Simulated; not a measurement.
Start of a relaxation of (CaO)6/(CdO)6 rock salt (001) superlattice on CaO -3.0%:

```
CELL_PARAMETERS angstrom
      3.31371     0.00000     0.00000
      0.00000     3.31371     0.00000
      0.00000     0.00000    29.29071
ATOMIC_POSITIONS crystal
  Ca 0.00000 0.00000 0.00000
  O  0.50000 0.50000 0.00000
  Ca 0.50000 0.50000 0.08420
  O  0.00000 0.00000 0.08420
  Ca 0.00000 0.00000 0.16840
  O  0.50000 0.50000 0.16840
  Ca 0.50000 0.50000 0.25261
  O  0.00000 0.00000 0.25261
  Ca 0.00000 0.00000 0.33681
  O  0.50000 0.50000 0.33681
  Ca 0.50000 0.50000 0.42101
  O  0.00000 0.00000 0.42101
  Cd 0.00000 0.00000 0.50434
  O  0.50000 0.50000 0.50434
  Cd 0.50000 0.50000 0.58681
  O  0.00000 0.00000 0.58681
  Cd 0.00000 0.00000 0.66927
  O  0.50000 0.50000 0.66927
  Cd 0.50000 0.50000 0.75174
  O  0.00000 0.00000 0.75174
  Cd 0.00000 0.00000 0.83420
  O  0.50000 0.50000 0.83420
  Cd 0.50000 0.50000 0.91667
  O  0.00000 0.00000 0.91667
```

Level of theory: PBE (plane waves to 420 eV, PAW). Scalar-relativistic, without spin–orbit coupling. Its k-point mesh 9×9×1, Fermi–Dirac width 0.01 eV.

Held fixed: cell quantities a, b, angles; free forces relaxed under 0.02 eV/Å.

**Question.** What does it relax into, and how much energy is released?

**Answer.** The energy falls by 0.026 eV, and the end has space group P4/nmm, which the start had and the run cannot lower.

```
CELL_PARAMETERS angstrom
      3.31371     0.00000     0.00000
      0.00000     3.31371     0.00000
      0.00000     0.00000    29.30067
ATOMIC_POSITIONS crystal
  Ca 0.00000 0.00000 0.99971
  O  0.50000 0.50000 0.00159
  Ca 0.50000 0.50000 0.08460
  O  0.00000 0.00000 0.08447
  Ca 0.00000 0.00000 0.16854
  O  0.50000 0.50000 0.16855
  Ca 0.50000 0.50000 0.25247
  O  0.00000 0.00000 0.25246
  Ca 0.00000 0.00000 0.33641
  O  0.50000 0.50000 0.33655
  Ca 0.50000 0.50000 0.42131
  O  0.00000 0.00000 0.41942
  Cd 0.00000 0.00000 0.50378
  O  0.50000 0.50000 0.50365
  Cd 0.50000 0.50000 0.58630
  O  0.00000 0.00000 0.58621
  Cd 0.00000 0.00000 0.66910
  O  0.50000 0.50000 0.66910
  Cd 0.50000 0.50000 0.75191
  O  0.00000 0.00000 0.75192
  Cd 0.00000 0.00000 0.83472
  O  0.50000 0.50000 0.83480
  Cd 0.50000 0.50000 0.91723
  O  0.00000 0.00000 0.91737
```
